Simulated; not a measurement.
Bi, element substitutions

Take Bi in the A7 type structure (space group R-3m, No. 166; layered) as the base.

```
Bi
1.0
    2.26080     1.30527     4.00940
   -2.26080     1.30527     4.00940
    0.00000    -2.61055     4.00940
Bi
2
Cartesian
  0.00000   0.00000   2.81147
  0.00000   0.00000   9.21672
```

Each row replaces one element on all its sites; cell and atoms are relaxed.

The values are results of r2SCAN+rVV10, PAW, 500 eV (without spin-orbit coupling), earlier PAW set, not measurements.

Before the change:

```
Item               Result
---------------  --------
Volume per atom  35.49 Å³
```

Q: The aim is a volume per atom between 21.07 Å³ and 23.06 Å³. Which of these changes reaches it?
(A) Bi → As
(B) Bi → W
(C) Bi → Pb

A: A, Bi → As. It gives 21.89 Å³; Bi → Pb gives 32.29 Å³; Bi → W gives 16.22 Å³. Changes not listed may reach it too

Whether these cells are dynamically stable was not tested. As relaxed here, W is a hypothetical phase, not in the database extracts checked. All final runs are without spin polarisation. Pb and W changed shape or symmetry markedly on relaxing and may have left the parent's structure type. This is not the structure that Pb has at room temperature and ambient pressure.
